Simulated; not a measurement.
Start from SnO2 (space group P4_2/nmc, No. 137; a = 3.5578 Å, c = 5.4027 Å; a hypothetical phase, not in the database extracts checked).

The change: a negative pressure, −2 GPa.

Levels (PAW): PBEsol (420 eV, no spin-orbit coupling); HSE06 (420 eV, scalar-relativistic without spin-orbit coupling).

The geometry is relaxed with PBEsol.

| Quantity | Value |
|---|---|
| PBEsol band gap | 0.87 eV |

### Question
How does going to HSE06 change the band gap?

### Answer
The band gap increases by 1.52 eV to 2.39 eV.

Single points use the geometry relaxed with PBEsol. HSE06 was sampled on its mesh, a few special points and the semilocal edge points, so its gap is an upper bound. Load acts through the strain it causes; cell and atoms are relaxed under it. No phonon test of stability was made. No dispersion term is included in the PBEsol runs.
